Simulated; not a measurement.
## Exchange hop of a Cu-vacancy pair in fcc Al, neutral cell

Defect: Cu-vacancy pair (Cu on one host Al site, one Al site vacant) in fcc Al, neutral cell. All values below come from PBE, PAW (plane waves to 420 eV).

Settings: 32 host sites, the relaxed PBE lattice, a 3×3×3 k-point mesh shifted by half a step, smearing 0.10 eV, spin-restricted, no image-charge correction. Static, classical nuclei. Forms of the defect that were not tried may lie lower.

Barriers: single points on a 5×5×5 k-point mesh shifted by half a step at the bands' geometries.

| Route | Start site over the lowest site run (eV) | Hop (Å) | Forward barrier (eV) | Backward barrier (eV) | Neighbours at the start | Neighbours at the saddle | Saddle order | Forward, on the band's own sampling (eV) |
|---|---|---|---|---|---|---|---|---|
| Cu and the vacancy change places (Cu-vacancy distance between ideal sites 2.86 Å throughout) | 0.00 | 3.00 | 0.49 | 0.49 | Al at 2.77, 6 Al at 2.80, 2 Al at 2.80, 2 Al at 2.82 Å | 2 Al at 2.48, 2 Al at 2.54, 2 Al at 2.93 Å | first order | 0.49 |

Paths come from nudged elastic bands with a climbing image.  

The whole set of runs took roughly 0.9 core-hours.
